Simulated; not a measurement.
A15 Cr₃Si was calculated with r²SCAN (plane waves, PAW).

Settings: plane-wave cutoff 560 eV, 12×12×12 k mesh, Fermi–Dirac smearing 0.05 eV, no spin polarisation, scalar-relativistic PAW data made under PBE.

Equation-of-state points:

```csv
V (Å³/atom),E − E_lowest (meV/atom),P (GPa)
10.565,37.55,18.83
10.790,16.08,11.89
11.014,3.87,5.63
11.239,0.00,-0.01
11.464,3.65,-5.10
11.689,14.06,-9.67
11.914,30.57,-13.79
```

Estimate the bulk modulus and its pressure derivative from these points.

V0 = 11.239 Å³/atom, B0 = 268 GPa, B′ = 4.2 (fit to the energies at full precision).

Cost on a shared machine: about 9 core-minutes (a rough figure).

The program is a quantum-chemistry and plane-wave code.
